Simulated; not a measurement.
A computed series for SiO2: pressure series

The parent structure is SiO$_{2}$ (space group P4_32_12, No. 96; a = 5.030 Å, c = 7.013 Å).

This is α-cristobalite. Cell and atoms are relaxed at each pressure. At −2 GPa the structure has opened up to practically the ideal cubic β-cristobalite (c/a = √2).

The values are results of PBEsol, spin-orbit coupling left out, not measurements.

Notes on the quantities. enthalpy: H = E + PV relative to the base's energy.

```csv
case,c/a ratio,enthalpy,width of the top valence band
base,1.394,–,0.63 eV
pressure −2 GPa,1.414,-0.20 eV/atom,0.79 eV
pressure −1 GPa,1.406,-0.10 eV/atom,?
pressure 0.3 GPa,1.391,+0.03 eV/atom,0.61 eV
pressure 0.7 GPa,1.386,+0.06 eV/atom,0.58 eV
pressure 1.5 GPa,1.378,+0.13 eV/atom,0.53 eV
pressure 3 GPa,1.365,+0.25 eV/atom,?
pressure 5 GPa,1.352,+0.40 eV/atom,0.52 eV
pressure 7.5 GPa,?,+0.58 eV/atom,0.56 eV
pressure 10 GPa,1.331,+0.75 eV/atom,0.60 eV
```

Problem. Fill in the withheld entries from the trend.

Solution. 
- pressure −1 GPa, width of the top valence band: 0.72 eV
- pressure 3 GPa, width of the top valence band: 0.51 eV
- pressure 7.5 GPa, c/a ratio: 1.340

The levels and masses belong to the bands next to the band gap. Load acts through the strain it causes; cell and atoms are relaxed under it. Stability against distortions was not tested. Competing high-pressure phases were not computed.
